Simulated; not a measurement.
Consider W in the bcc (W type) structure (space group Im-3m, No. 229; a = 3.1838 Å; relaxed with 0.1 eV smearing). Axes: x, y, z lie along the cube axes.

Calculations: DFT with PBE, PAW potentials and a 420 eV plane-wave cutoff, no spin-orbit coupling.

Before the change:

| Item | Value |
|---|---|
| Shortest interatomic distance | 2.757 Å |

One thing is altered: tensor shear ε_xy = +0.57 % (engineering shear γ = 0.0114); the atoms relax in the strained cell.

**Question.** What does the calculation give for the energy relative to the base after the change?

**Answer.** The energy rises by 0.9 meV/atom.

**Question.** Predict the new stress.

**Answer.** The stress (xx, yy, zz, yz, xz, xy; compression positive) amounts to (0.0, 0.0, 0.0, 0.0, 0.0, -1.6) GPa.

**Question.** What happens to the shortest interatomic distance?

**Answer.** The shortest interatomic distance drops by 0.010 Å (2.757 Å → 2.747 Å).

Whether these cells are dynamically stable was not tested. All final runs are without spin polarisation.
